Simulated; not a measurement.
The parent structure is PbI₂ in the CdI2 type structure (space group P-3m1, No. 164; a = 4.559 Å, c = 6.973 Å).

Levels (PAW, earlier PAW set): PBE-D3(BJ) (420 eV, no SOC); HSE06+SOC (420 eV, noncollinear with spin-orbit coupling).

The geometry is relaxed with PBE-D3(BJ).

* **PBE-D3(BJ) lowest conduction level above the VBM at special points**: A 2.19 eV; Γ 2.48 eV; M 2.77 eV

Problem. How does going to HSE06+SOC change the lowest conduction level above the VBM at special points?

Solution. The lowest conduction level above the VBM at special points becomes A 1.99 eV; Γ 2.20 eV; M 2.89 eV (PBE-D3(BJ): A 2.19 eV; Γ 2.48 eV; M 2.77 eV).

Single points use the geometry relaxed with PBE-D3(BJ). The hybrid gap comes from the SCF mesh plus the semilocal run's edge points and a few special points and is an upper bound. The spin-orbit shifts are approximate. The levels and masses belong to the bands next to the band gap. No phonon test of stability was made.
